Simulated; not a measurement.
Relaxed 64-atom cells of (Al,Ga)N in the zinc blende type, of low symmetry and near-random order, with the end members in the same type and cell. The zinc blende type need not be the stable form of AlN and GaN, so that mixing against the stable forms can cost more. Left out are ordered and sheared cells and those that changed their type; one cell stands for each fraction.

All values below come from PBE (plane waves to 420 eV, PAW). Spin–orbit coupling is left out; PBE gaps are too small against experiment.

```json
[
 {"cell": "AlN", "fraction of Ga": "0", "volume (Å³/atom)": "10.67"},
 {"cell": "Al7GaN8", "fraction of Ga": "0.1250", "volume (Å³/atom)": "withheld"},
 {"cell": "Al3GaN4", "fraction of Ga": "0.2500", "volume (Å³/atom)": "10.93"},
 {"cell": "AlGaN2", "fraction of Ga": "0.5000", "volume (Å³/atom)": "11.20"},
 {"cell": "GaN", "fraction of Ga": "1", "volume (Å³/atom)": "11.77"}
]
```

Task: Fit y = y0 + (y1 − y0) x − b x (1 − x), with y0 and y1 the end rows to the rows shown by least squares, with x the second column and y the third, and predict the withheld row.

Result: The fit gives b = 0.08, with a root-mean-square miss of 0.000 on the rows shown. At x = 0.1250 it predicts 10.80; the run gives 10.80, a miss of 0.00.
